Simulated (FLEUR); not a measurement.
# A self-consistent single point of CsI (P4mm, 2 atoms in the cell) with FLEUR

Computed with PBEsol, all-electron FLAPW (FLEUR), scalar-relativistic valence run with FLEUR.

Input as run:

Input of the input generator:

```
scf CsI
&input film=f /
8.6101402444 0.0000000000 0.0000000000
0.0000000000 8.6101402444 0.0000000000
0.0000000000 0.0000000000 8.6101402444
1.0
1.0 1.0 1.0

2
55 0.0000000000 0.0000000000 0.0109740000
53 0.5000000000 0.5000000000 0.5000000000

&comp jspins=1 /
&exco xctyp='PBEs' /
&kpt div1=3 div2=3 div3=3 /
&end /
```

```xml
<?xml version="1.0" encoding="UTF-8" standalone="no"?>
<fleurInput fleurInputVersion="0.39">
   <comment>
      scf CsI                                                                                             
   </comment>
   <calculationSetup>
      <cutoffs Kmax="4.0" Gmax="20.0" GmaxXC="20.0" numbands="0"/>
      <scfLoop itmax="80" minDistance="0.00001" maxIterBroyd="15" imix="Anderson" alpha="0.05" precondParam="0.0" spinf="2.0"/>
      <coreElectrons ctail="T" frcor="F" kcrel="0" coretail_lmax="0"/>
      <xcFunctional name="PBEs" relativisticCorrections="F"/>
      <magnetism jspins="1"/>
      <soc l_soc="F" theta="0.0" phi="0.0" spav="F"/>
      <expertModes spex="0" secvar="F"/>
      <geometryOptimization l_f="T" forcealpha="1.0" forcemix="BFGS" epsdisp="0.00001" epsforce="0.00001"/>
      <ldaU l_linMix="F" mixParam="0.05" spinf="1.0"/>
   </calculationSetup>
   <cell>
      <bzIntegration valenceElectrons="42.0" mode="hist" fermiSmearingEnergy="0.00036749">
         <kPointListSelection listName="default-1"/>
         <!-- k-points included here -->
         <xi:include xmlns:xi="http://www.w3.org/2001/XInclude" href="kpts.xml"> </xi:include>
      </bzIntegration>
      <!-- symmetry operations included here -->
      <xi:include xmlns:xi="http://www.w3.org/2001/XInclude" href="sym.xml"> </xi:include>
      <bulkLattice scale="1.0">
         <bravaisMatrix>
            <row-1>    8.6101402444000001     0.0000000000000000     0.0000000000000000</row-1>
            <row-2>    0.0000000000000000     8.6101402444000001     0.0000000000000000</row-2>
            <row-3>    0.0000000000000000     0.0000000000000000     8.6101402444000001</row-3>
         </bravaisMatrix>
      </bulkLattice>
   </cell>
   <atomSpecies>
      <species name="Cesium (Cs)" element="Cs" atomicNumber="55">
         <mtSphere radius="2.66" gridPoints="879" logIncrement="0.015"/>
         <atomicCutoffs lmax="7" lnonsphr="5"/>
         <electronConfig flipSpins="F">
            <coreConfig>(1s1/2) (2s1/2) (2p1/2) (2p3/2) (3s1/2) (3p1/2) (3p3/2) (4s1/2) (3d3/2) (3d5/2) (4p1/2) (4p3/2)</coreConfig>
            <valenceConfig>(5s1/2) (4d3/2) (4d5/2) (5p1/2) (5p3/2) (6s1/2)</valenceConfig>
            <stateOccupation state="(6s1/2)" spinUp="0.5" spinDown="0.5"/>
         </electronConfig>
         <energyParameters s="6" p="5" d="4" f="4"/>
         <lo type="SCLO" l="0" n="5" eDeriv="0"/>
         <lo type="HELO" l="1" n="6" eDeriv="0"/>
         <lo type="HELO" l="1" n="6" eDeriv="1"/>
         <lo type="HELO" l="2" n="5" eDeriv="0"/>
         <lo type="HELO" l="2" n="5" eDeriv="1"/>
         <lo type="SCLO" l="3" n="4" eDeriv="2"/>
      </species>
      <species name="Iodine (I)" element="I" atomicNumber="53">
         <mtSphere radius="2.66" gridPoints="879" logIncrement="0.015"/>
         <atomicCutoffs lmax="7" lnonsphr="5"/>
         <electronConfig flipSpins="F">
            <coreConfig>(1s1/2) (2s1/2) (2p1/2) (2p3/2) (3s1/2) (3p1/2) (3p3/2) (4s1/2) (3d3/2) (3d5/2)</coreConfig>
            <valenceConfig>(4p1/2) (4p3/2) (5s1/2) (4d3/2) (4d5/2) (5p1/2) (5p3/2)</valenceConfig>
            <stateOccupation state="(5p1/2)" spinUp="0.8333333333333" spinDown="0.8333333333333"/>
            <stateOccupation state="(5p3/2)" spinUp="1.6666666666667" spinDown="1.6666666666667"/>
         </electronConfig>
         <energyParameters s="5" p="5" d="5" f="4"/>
         <lo type="SCLO" l="1" n="4" eDeriv="0"/>
         <lo type="SCLO" l="1" n="4" eDeriv="1"/>
         <lo type="SCLO" l="2" n="4" eDeriv="0"/>
         <lo type="SCLO" l="2" n="4" eDeriv="1"/>
         <lo type="SCLO" l="0" n="5" eDeriv="2"/>
         <lo type="SCLO" l="3" n="4" eDeriv="2"/>
      </species>
   </atomSpecies>
   <atomGroups>
      <atomGroup species="Cesium (Cs)">
         <relPos label="                   1">.0000000000 .0000000000 .0109740000</relPos>
         <force calculate="T" relaxXYZ="TTT"/>
      </atomGroup>
      <atomGroup species="Iodine (I)">
         <relPos label="                   2">1.000/2.000 1.000/2.000 1.000/2.000</relPos>
         <force calculate="T" relaxXYZ="TTT"/>
      </atomGroup>
   </atomGroups>
   <output dos="F" band="F" slice="F">
      <checks vchk="F" cdinf="F"/>
      <bandDOS minEnergy="-.5*Htr" maxEnergy="0.5*Htr" sigma="0.015" storeEVData="T"/>
      <vacuumDOS vacdos="F" integ="F" star="F" nstars="0" locx1="0.0" locy1="0.0" locx2="0.0" locy2="0.0" nstm="0" tworkf="0.0"/>
      <unfoldingBand unfoldBand="F" supercellX="1" supercellY="1" supercellZ="1"/>
      <plotting iplot="0" polar="F">
         <plot TwoD="T" vec1="  1.0  0.0  0.0" vec2="  0.0  1.0  0.0" vec3="  0.0  0.0  1.0" zero="  0.0  0.0  0.0" file="plot"/>
      </plotting>
      <chargeDensitySlicing numkpt="0" minEigenval="0.0" maxEigenval="0.0" nnne="0" pallst="F"/>
      <specialOutput eonly="F"/>
      <magneticCircularDichroism mcd="F" energyLo="-10.0" energyUp="0.0"/>
   </output>
  <!-- We include the file relax.xml here to enable relaxations (see documentation) -->
  <xi:include xmlns:xi="http://www.w3.org/2001/XInclude" href="relax.xml"> <xi:fallback/> </xi:include>
</fleurInput>
```

Log, with long lists cut:

```
      Welcome to FLEUR        (www.flapw.de)
      MaX-Release 8.1          (www.max-centre.eu)

 ========== k-point set info ==========
 Selected k-point list: default-1
 k-point list type: mesh
 3 x 3 x 3
 Number of k points: 6

 ------------Calculation Setup---------------------------
           1           2           3           6
 Number of basis functions:          823
 Iteration:     1   Distance:       3.76231936 me/bohr^3
 Iteration:     2   Distance:       3.52328028 me/bohr^3
 Iteration:     3   Distance:       1.63819736 me/bohr^3
 Iteration:     4   Distance:       0.58815675 me/bohr^3
 Iteration:     5   Distance:       0.47945348 me/bohr^3
 Iteration:     6   Distance:       0.04652068 me/bohr^3
   [... 4 lines left out ...]
 Iteration:    11   Distance:       0.00046754 me/bohr^3
 Iteration:    12   Distance:       0.00016313 me/bohr^3
 Iteration:    13   Distance:       0.00014413 me/bohr^3
 Iteration:    14   Distance:       0.00001579 me/bohr^3
 Iteration:    15   Distance:       0.00000714 me/bohr^3
 Reset of history

 Run finished successfully
 Stop message:
   Structural relaxation: new displacements generated

[file out, last iteration]
             iter=     16
          p o t e n t i a l   g e n e r a t o r
[...]
          integral of pseudo charge density inside the slab=        0.000000   0.000000
     coulomb potential in the interstitial region:
          density-coulomb potential integrals
          total density-coulomb potenti   -24460.5911813463
          density-effective potential integrals for spin  1
          total density-effective poten   -2.4944932239E+04
          charge density-energy density integrals
          total charge density-energy d   -3.6827182575E+02
 Updated energy parameters for spin:           1
  Atom    1 6s branch from -0.40 to  3.32 htr. ; e_l =  0.1612
  Atom    1 5p branch from -5.54 to  0.28 htr. ; e_l = -0.1579
  Atom    1 4d branch from-25.64 to -2.37 htr. ; e_l = -2.3373
  Atom    1 4f branch from -9.99 to  0.87 htr. ; e_l =  0.4184
  Atom    1 5s branch from -7.72 to -0.40 htr. ; e_l(l -0.6385
  Atom    1-6p branch from  2.70 to  2.70 htr. ; e_l(l  2.7009
  Atom    1-6p branch from  2.70 to  2.70 htr. ; e_l(l  2.7009
  Atom    1-5d branch from  1.02 to  1.02 htr. ; e_l(l  1.0178
  Atom    1-5d branch from  1.02 to  1.02 htr. ; e_l(l  1.0178
  Atom    1 4f branch from -9.99 to  0.87 htr. ; e_l(l  0.4184
  Atom    2 5s branch from -6.24 to  0.10 htr. ; e_l = -0.2837
  Atom    2 5p branch from -4.29 to  0.74 htr. ; e_l =  0.0667
  Atom    2 5d branch from -1.45 to  1.84 htr. ; e_l =  0.3464
  Atom    2 4f branch from -9.99 to  1.36 htr. ; e_l =  0.5100
  Atom    2 4p branch from-31.15 to -4.29 htr. ; e_l(l -4.3045
  Atom    2 4p branch from-31.15 to -4.29 htr. ; e_l(l -4.3045
  Atom    2 4d branch from-21.86 to -1.45 htr. ; e_l(l -1.4550
  Atom    2 4d branch from-21.86 to -1.45 htr. ; e_l(l -1.4550
  Atom    2 5s branch from -6.24 to  0.10 htr. ; e_l(l -0.2837
  Atom    2 4f branch from -9.99 to  1.36 htr. ; e_l(l  0.5100
[...]
 fermi energy and band-weighting factors:
at   0.33333   0.33333   0.33333   k-weight:    0.296296
   33 eigenvalues :
   -4.291019   -4.291019   -4.291018   -2.370357   -2.370354   -2.370286   -2.370285   -2.370284
   -1.458701   -1.458700   -1.458699   -1.458640   -1.458640   -0.629601   -0.269969   -0.149753
   -0.149744   -0.149417    0.079019    0.079071    0.085968    0.322500    0.348128    0.348162
    0.375475    0.393484    0.393550    0.499666    0.499713    0.526643    0.526737    0.561638
    0.600016
   [... 2 blocks of this kind left out ...]

[...]
FERMIE:
          first approx. to ef    (T=0)  :   0.113399 htr   (energy of the highest occ. eigenvalue)
          number of occ. states  (T=0)  :        126
          first approx. to seigv (T=0)  : -66.174401 htr
          sum of weights of occ. states :  21.000000
          sum of semicore charge        :   0.000000 e
FERHIS:  Fermi-Energy by histogram:
          bandgap                     :   0.140120 htr
          charge neutrality (T=0)     :   0.000000    (zero if the highest occ. eigenvalue is "entirely" occupied)
          no eigenvalues within 8 tkb of ef reverts to the t=0 k method.
          number of occ. states       :       126
          sum of the valence weights  :   21.000000
          entropy         :   0.000000 *kb htr/K =   0.00000 htr/K
          sum of val. single particle energies:       -66.1744006998 htr
 Direct bandgap for spin            1 :   0.14012023056316786       Htr
 at k-point            6  with k-vector    0.0000000000000000        0.0000000000000000        0.0000000000000000
          valence density: spin= 1
[...]
     l-like charge
     atom     s        p        d        f        total
 -->  1    1.86602  4.82640 10.03009  0.00359   16.72638
 -->  2    1.67320  9.47289  9.99354  0.00087   21.14062
          total charge for spin  1=   42.000000
          interst. charge =       4.133000
          mt charge=             16.726381   21.140619
          total charge  =   42.000000
          z= 55.     r(1)=  0.507251E-05     dx= 0.015000     m.t.index= 879
               n    l     j    energy       weight
               1.   0.   0.5-1313.6254      2.0000
               2.   0.   0.5 -205.7000      2.0000
               2.   1.   0.5 -193.5164      2.0000
   [... 9 lines left out ...]
          atom type    1  (spin 1)
          kinetic energy=  0.805269989737E+04     sum of the eigenvalues= -0.475265476108E+04
          0.00003154  electrons lost from core.
          z= 53.     r(1)=  0.507251E-05     dx= 0.015000     m.t.index= 879
               n    l     j    energy       weight
               1.   0.   0.5-1210.3331      2.0000
               2.   0.   0.5 -186.6311      2.0000
               2.   1.   0.5 -175.1049      2.0000
   [... 7 lines left out ...]
          atom type    2  (spin 1)
          kinetic energy=  0.721160729196E+04     sum of the eigenvalues= -0.429376006076E+04
          0.00000523  electrons lost from core.
          total charge for spin  1=  108.000000
          interst. charge =       4.133037
          mt charge=             52.726350   51.140613
          total charge  =  108.000000
          zc=   108.000000     qfix=    1.000000
     t o t a l  e n e r g y
          sum of eigenvalues =             -9112.5892225336
          density-coulomb potential int   -24460.5911813463
          density-effective potential i   -24944.9322391006
          charge density-ex.-corr.energ     -368.2718257516
          el.-nucl. inter. diff. m.t.       9452.9291589336
          Madelung term for atom type:       -26.1054381959
          el.-nucl. inter. diff. m.t.       8633.9373504146
          Madelung term for atom type:       -24.1004235263
 ---->    total energy=                   -14903.2967709282 htr
 ---->    (input%tkb*entropy) TS=              0.0000000000 htr
 ---->    free energy=                    -14903.2967709282 htr
      extrapolation for T->0
 ---->    total electron energy=          -14903.2967709282 htr
 ***** TOTAL FORCES ON ATOMS *****
 TOTAL FORCE FOR ATOM TYPE=  1  X=  0.000   Y=  0.000   Z=  0.094
                       FX_TOT= 0.000000 FY_TOT= 0.000000 FZ_TOT=-0.000694
 TOTAL FORCE FOR ATOM TYPE=  2  X=  4.305   Y=  4.305   Z=  4.305
                       FX_TOT= 0.000000 FY_TOT= 0.000000 FZ_TOT= 0.000616
```

The run converged in 15 iterations. FLEUR gives forces in its relaxation mode, with a further iteration, so its stop message speaks of a relaxation.

The starting cell has typed, rounded lattice constants, without a prior relaxation at this level. Its lattice was rescaled by up to half a per cent. One atom was moved a little off its site on purpose. Spin-orbit coupling is off. Values depend on the basis (sphere radii, cutoffs, local orbitals), which need not be converged. Another mesh or the band path of this cell gives a smaller gap, so this value is not converged in the mesh.

Cost on one core of a shared machine: roughly 40 s.
